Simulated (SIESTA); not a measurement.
# A series of runs on a (001) slab of YP (cut from a parent of space group no. 225; 8 atoms in the cell)

```
CELL_PARAMETERS angstrom
      3.99657     0.00000     0.00000
     -3.99657     3.99657     0.00000
      0.00000     0.00000    22.47800
ATOMIC_POSITIONS crystal
  P  0.00000 0.00000 0.43714
  P  0.00000 0.50000 0.31142
  P  0.00000 0.00000 0.68858
  P  0.00000 0.50000 0.56286
  Y  0.00000 0.50000 0.43714
  Y  0.00000 0.00000 0.31142
  Y  0.00000 0.50000 0.68858
  Y  0.00000 0.00000 0.56286
```

Base run A: GGA PBE, numerical atomic orbitals DZP, PseudoDojo PBE standard norm-conserving potentials (rewritten from UPF to PSML) (SIESTA), self-consistent single point.

Its settings: XC.functional = GGA; XC.authors = PBE; potentials = PseudoDojo PBE standard; PAO.BasisSize = DZP; PAO.EnergyShift = 0.01 Ry; MeshCutoff = 350 Ry; kgrid.MonkhorstPack = 9 9 1; OccupationFunction = MP; OccupationMPOrder = 0; ElectronicTemperature = 200 meV; MaxSCFIterations = 150; SCF.Mixer.Method = Pulay; SCF.Mixer.Weight = 0.25; SCF.Mixer.History = 6; SCF.DM.Tolerance = 1.0E-04.

The starting cell comes from a database of published, mostly measured structures (it also holds non-ambient and calculated ones), without a prior relaxation at this level. The slab is cut from that crystal, and its faces are unrelaxed. Spin polarisation is off, though cut faces can carry moments; a gap of a slab can lie between surface states. The gap on the mesh is taken only over the k-points sampled, so it is an upper bound on this level's gap, which may be zero; it isn't converged in these runs, and its changes reflect which k-points each mesh hits. Values carry the incompleteness of an atom-centred basis.

ΔF is the free energy per atom less that of run A. 

Run A gave: largest force (eV/Å) 0.730; gap on the mesh (eV) 0.155; k-points 41.

Runs:
- B: kgrid.MonkhorstPack = 5 5 1
- C: kgrid.MonkhorstPack = 7 7 1
- D: kgrid.MonkhorstPack = 8 8 1

Q: What does run C change against A?

A: The free energy hardly moves (within 1 meV/atom), the largest force hardly changes (0.730 to 0.729 eV/Å) and the gap on the mesh goes from 0.155 to 0.181 eV.

Q: What does run B change against A?

A: The free energy goes up by 1.8 meV/atom, the largest force goes from 0.730 to 0.719 eV/Å and the gap on the mesh goes from 0.155 to 0.243 eV.

Q: What does run D change against A?

A: The free energy hardly moves (within 1 meV/atom), the largest force moves little (0.730 to 0.729 eV/Å) and the gap on the mesh goes from 0.155 to 0.118 eV.

| run | ΔF (meV/atom) | largest force (eV/Å) | gap on the mesh (eV) | k-points |
|---|---|---|---|---|
| A | 0.00 | 0.730 | 0.155 | 41 |
| B | 1.84 | 0.719 | 0.243 | 13 |
| C | -0.38 | 0.729 | 0.181 | 25 |
| D | -0.24 | 0.729 | 0.118 | 37 |
